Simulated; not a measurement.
## Input and output of a self-consistent single point for Y2CN2O2 (P3m1, 7 atoms in the cell) (unnamed code)

Method: PBEsol, default PAW files made with PBE (plane waves; the unnamed code).

The input file:

Unnamed-code input:
```yaml
# Y2C(NO)2
crystal:
  lattice:
    - [3.71748500, 0.00000000, 0.00000000]
    - [-1.85874200, 3.21943600, 0.00000000]
    - [0.00000000, 0.00000000, 8.20970400]
  atoms:
    - { symbol: Y, position: [0.33333300, 0.66666700, 0.68361000] }
    - { symbol: Y, position: [0.66666700, 0.33333300, 0.32248000] }
    - { symbol: C, position: [0.00000000, 0.00000000, 0.00000000] }
    - { symbol: N, position: [0.00000000, 0.00000000, 0.15015000] }
    - { symbol: N, position: [0.00000000, 0.00000000, 0.84985000] }
    - { symbol: O, position: [0.33333300, 0.66666700, 0.39666000] }
    - { symbol: O, position: [0.66666700, 0.33333300, 0.60334000] }
basis:
  ecutwfc: 420.0
kpoints:
  mp_grid: { grid: [8, 8, 3] }
hamiltonian:
  xc: pbesol
  pseudopotentials: { kind: paw }
scf:
  occupations: { method: fermi_dirac, width: 0.01 }
output:
  forces: true
  eigenvalues: true
  stress: true
```

Output, abridged:

```
WARN the atoms were moved onto the symmetric positions of the space group found under crystal.symmetry.tolerance 1.0e-5 (fractional …
WARN dft: RAYON_NUM_THREADS=1 ignored (pool sized by the plan → 1); use --threads N
Pseudopotentials: kind: paw
Pseudopotential: Y, paw, valence charge 11
Pseudopotential: C, paw, valence charge 4
Pseudopotential: N, paw, valence charge 5
Pseudopotential: O, paw, valence charge 6
Crystal: 7 atoms, lattice volume = 98.255 Å³
Basis set: ecut = 420 eV, 1947 PW (Γ), exchange–correlation on 50×50×120 points (8 copies of the dense FFT grid, shifted against one another)
Bands: 31, of which v1, the nominal top of the filled ones, is band 24 counted from 1 (23 counted from 0)
Symmetry: 6 space group operations
Space group: P3m1 (ITA 156), of the structure as read, at distance tolerance 4.6e-5 Å
k-points: 25 of 192 (time reversal used)
PAW frozen core: Y, regenerated for the run's functional, and the local potential with it
PAW frozen core: C, regenerated for the run's functional, and the local potential with it
PAW frozen core: N, regenerated for the run's functional, and the local potential with it
PAW frozen core: O, regenerated for the run's functional, and the local potential with it
Initial density: superposition of atomic densities (neutral atoms: chi_scale 0, normalization atom), corrected by the library's trained network
Initial wavefunctions: pseudopotential atomic-orbital guess
Eigensolver: davidson
Functional: x = pbesol(κ = 0.804, μ = 0.12345679012345678), c = pbesol(β = 0.046)
SCF iter   1: F=—  HF=-9726.050998 eV  |F-HF|=—  |Δ(HF+E_count)|=         —  Δρ=1.20e-2  dr2=1.46e-1  ethr=1.77e-3  ⟨swp⟩=5.3  Hψ=3182  notcnv=0
all-band conjugate gradients solve this SCF's bands
preconditioner: auto → Resta (q_TF=auto, 2.421 Å⁻¹)
SCF iter   2: F=—  HF=-9726.014962 eV  |F-HF|=—  |Δ(HF+E_count)|=   3.60e-2  Δρ=3.33e-3  dr2=1.56e-2  ethr=3.04e-4  ⟨swp⟩=2.0  Hψ=1385  notcnv=0  defer=59
SCF iter   3: F=—  HF=-9726.012625 eV  |F-HF|=—  |Δ(HF+E_count)|=   2.34e-3  Δρ=1.36e-3  dr2=2.36e-3  ethr=3.24e-5  ⟨swp⟩=2.0  Hψ=1092  notcnv=0  defer=59
SCF iter   4: F=—  HF=-9726.012454 eV  |F-HF|=—  |Δ(HF+E_count)|=   1.70e-4  Δρ=5.76e-4  dr2=5.79e-4  ethr=4.91e-6  ⟨swp⟩=2.0  Hψ=1029  notcnv=0  defer=59
SCF iter   5: F=—  HF=-9726.012429 eV  |F-HF|=—  |Δ(HF+E_count)|=   2.53e-5  Δρ=2.02e-4  dr2=6.34e-5  ethr=1.21e-6  ⟨swp⟩=2.0  Hψ=1129  notcnv=0  defer=59
SCF iter   6: F=—  HF=-9726.012420 eV  |F-HF|=—  |Δ(HF+E_count)|=   9.11e-6  Δρ=7.60e-5  dr2=7.18e-6  ethr=1.32e-7  ⟨swp⟩=2.0  Hψ=1163  notcnv=0  defer=59
SCF iter   7: F=—  HF=-9726.012422 eV  |F-HF|=—  |Δ(HF+E_count)|=   2.20e-6  Δρ=3.34e-5  dr2=1.29e-6  ethr=1.49e-8  ⟨swp⟩=2.0  Hψ=1076  notcnv=0  defer=59
SCF iter   8: F=—  HF=-9726.012422 eV  |F-HF|=—  |Δ(HF+E_count)|=   3.86e-7  Δρ=1.25e-5  dr2=1.50e-7  ethr=2.68e-9  ⟨swp⟩=2.0  Hψ=1116  notcnv=0  defer=59
SCF iter   9: F=-9726.012422 eV  HF=-9726.012422 eV  |F-HF|=1.31e-8  |Δ(HF+E_count)|=   5.62e-8  Δρ=3.49e-6  dr2=1.03e-8  ethr=2.08e-10  ⟨swp⟩=10.0  Hψ=3019  notcnv=0
SCF 1 converged in 9 iterations: F = -9726.012422 eV  dr2 = 1.03e-8
SCF converged after 9 iterations
Free energy (F): -9726.012422 eV
Harris-Foulkes:  -9726.012422 eV  (|F-HF|=1.31e-8)
Internal energy: -9726.012422 eV  (E = F + TS)
E sigma→0 (E₀):  -9726.012422 eV
Fermi energy:    8.948623 eV
--- Per-component energies (eV) ---
  E_band       = -254.911539
  E_kinetic    = 1310.711761
  E_local      = -2851.722494  (includes V_loc(G=0)·N_el)
  E_nonlocal   = 319.285013
  E_hartree    = 994.347204
  E_xc         = -656.908574
  E_vxc        = -795.823210  (∫ρ·V_xc dr)
  E_paw        = -6192.176167  (= ΣΔE_a)
  E_vpaw       = -226.062001  (= ΣTr[D̂ρ^β])
  E_aug_tail   = 0.005081  (compensation charges beyond the density's cutoff)
  E_ewald      = -2649.999665
  E_core_change = 0.445420  (= ΣΔE_core)
  E_smearing   = -0.000000  (= −TS)
  E_closure    = -0.000000  (closes the sum)
  Σ components = -9726.012422   (vs F -9726.012422, Δ=0.00e0)
--- Forces (eV/Å), atoms counted from 1 ---
  atom   1  Y     -0.00000000     0.00000000    -0.91484064
  atom   2  Y      0.00000000    -0.00000000     0.49312222
  atom   3  C      0.00000000    -0.00000000     0.39885390
  atom   4  N     -0.00000000    -0.00000000    -0.04400734
  atom   5  N      0.00000000     0.00000000    -0.23758075
  atom   6  O     -0.00000000    -0.00000000     0.03198231
  atom   7  O      0.00000000     0.00000000     0.27248248
  max |Σ_I F_I| component: 1.22e-5 eV/Å
--- Stress (GPa, compression-positive) ---
       -3.817942      -0.000000      -0.000000
        0.000000      -3.817942       0.000000
       -0.000000       0.000000      -3.466826
  P = ⅓ Tr σ = -3.7009 GPa (-37.009 kbar)
  The stress holds the Pulay correction. Without it, at fixed plane waves, as pw.x and ABINIT print it: P = -4.2055 GPa
--- Band table (eV; the first three rows and the last of 25) ---
  k-point 0: bands = ["-33.0455", "-32.9221", "-13.7111", "-13.0234", "-12.9626", "-12.9626", "-12.8420", "-12.8420", "-10.3900", "-8.7837", "-8.6045", "-8.2467", "1.4486", "2.4544", "3.0527", "3.0527", "4.1290", "4.1290", "4.4041", "5.0785", [...]
  k-point 1: bands = ["-33.0455", "-32.9221", "-13.6977", "-13.0491", "-12.9626", "-12.9626", "-12.8419", "-12.8419", "-10.3202", "-8.9020", "-8.6949", "-8.0911", "1.4185", "2.4543", "2.9952", "2.9952", "4.3852", "4.3852", "4.4820", "4.8587", [...]
  k-point 2: bands = ["-33.0391", "-32.9164", "-13.7019", "-13.1286", "-12.9947", "-12.9805", "-12.9668", "-12.8577", "-10.3318", "-8.6298", "-8.5215", "-8.2691", "1.4205", "2.3465", "2.9157", "3.0435", "4.2155", "4.3023", "4.4620", "5.2018", [...]
  k-point 24: bands = ["-32.9970", "-32.8789", "-13.8530", "-13.7887", "-13.2959", "-13.1556", "-13.0730", "-12.9963", "-10.1636", "-8.2709", "-8.0033", "-7.9203", "1.6374", "2.1536", "2.4945", "2.7250", "4.2314", "4.6074", "4.7699", "5.3628", [...]
```

The run converged in 9 iterations.

The starting cell comes from a database of computed structures (which also holds hypothetical and non-ambient phases and stackings), without a prior relaxation at this level. Its lattice was rescaled by up to half a per cent. One atom was moved a little off its site on purpose. With a pressure of about -4 GPa the cell is away from its equilibrium volume at this level. The unnamed code's pressure includes its estimate of the finite-basis (Pulay) stress. Without the estimate this run gives -4.21 GPa.
